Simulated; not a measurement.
## Au: response to strain

Base system: Au in the fcc (Cu type) structure (space group Fm-3m, No. 225; a = 4.158 Å; relaxed with 0.1 eV smearing). Axes: x, y, z lie along the cube axes.

Strains are applied to the cell and any free atomic positions relax; under biaxial strain the out-of-plane vector relaxes too.

The values are results of PBE, no spin-orbit coupling, not measurements.

Candidates:
(a) biaxial strain −2.00 %, plane normal [001], relaxed out of plane
(b) biaxial strain +1.50 %, plane normal [001], relaxed out of plane
(c) biaxial strain +1.00 %, plane normal [001], relaxed out of plane
(d) biaxial strain −0.50 %, plane normal [001], relaxed out of plane
(e) biaxial strain −2.50 %, plane normal [001], relaxed out of plane

Task: Order them by out-of-plane strain, lowest first.

Result: (b) biaxial strain +1.50 %, plane normal [001], relaxed out of plane (-2.63 %), (c) biaxial strain +1.00 %, plane normal [001], relaxed out of plane (-1.77 %), (d) biaxial strain −0.50 %, plane normal [001], relaxed out of plane (+0.90 %), (a) biaxial strain −2.00 %, plane normal [001], relaxed out of plane (+3.47 %), (e) biaxial strain −2.50 %, plane normal [001], relaxed out of plane (+4.30 %)

Stability against distortions was not tested.
